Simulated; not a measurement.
The reference is Ti in the hcp (Mg type) structure (space group P6_3/mmc, No. 194; a = 2.936 Å, c = 4.636 Å).

The other end (x = 1) is Hf in the hcp (Mg type) structure (space group P6_3/mmc, No. 194): 22.35 Å³/atom, gap zero.

The values are results of r2SCAN (plane waves to 500 eV, PAW, no spin-orbit coupling), not measurements.

Before the change:

The shortest interatomic distance is 2.872 Å.

One thing is altered: Hf replaces 16.7 % of the Ti, ordered in a cell of 6 atoms (starting symmetry P-62m) and fully relaxed.

Starting cell:

```
HfTi5
1.0
    0.00000     0.00000    -4.71034
   -4.47408    -2.58311     0.00000
    0.00000     5.16623     0.00000
Ti Hf
5 1
Direct
  0.25000   0.00000   0.33333
  0.25000   0.33333   0.00000
  0.25000   0.66667   0.66667
  0.75000   0.66667   0.00000
  0.75000   0.00000   0.66667
  0.75000   0.33333   0.33333
```

**Question.** Predict the new mixing energy.

**Answer.** The mixing energy is +0.02 eV/atom (to 0.01 eV only: unlike meshes or grids).

**Question.** What happens to the shortest interatomic distance?

**Answer.** The shortest interatomic distance goes up by 0.018 Å, from 2.872 Å to 2.890 Å.

These are small ordered cells, not random alloys; other orderings at the same x differ. Whether these cells are dynamically stable was not tested. The final runs are not spin-polarised.

The program is a code for electronic structure.
